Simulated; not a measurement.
The reference is HfN in the rock salt structure (space group Fm-3m, No. 225; a = 4.525 Å).

The other end (x = 1) is HfB in the rock salt structure (space group Fm-3m, No. 225; a model cell): 14.04 Å³/atom, gap zero.

All numbers come from r2SCAN (PAW, no spin-orbit coupling).

B replaces a fraction x of N; each row is one arrangement (x, atoms in the cell, starting space group or random), fully relaxed.

One change was made to it. Results:

```tsv
quantity	base	after
mean first-shell distances	–	N–Hf 2.333 Å (end compound 2.263 Å), B–Hf 2.383 Å (end compound 2.413 Å)
volume per atom	11.59 Å³	13.31 Å³
band gap	zero	zero
```

What was done to the base?
A) x(B) = 0.75, 8 atoms, I4/mmm
B) x(B) = 0.25, 8 atoms, P4/mmm
C) x(B) = 0.25, 8 atoms, Pm-3m

A, x(B) = 0.75, 8 atoms, I4/mmm. For comparison, the mean first-shell distances in the other runs: x(B) = 0.25, 8 atoms, P4/mmm gives N–Hf 2.305 Å (end compound 2.263 Å), B–Hf 2.289 Å (end compound 2.413 Å); x(B) = 0.25, 8 atoms, Pm-3m gives N–Hf 2.296 Å (end compound 2.263 Å), B–Hf 2.296 Å (end compound 2.413 Å).

These are small ordered cells, not random alloys; other orderings at the same x differ. Whether these cells are dynamically stable was not tested. The final runs are not spin-polarised. An odd electron count without spin: HfN and HfB.
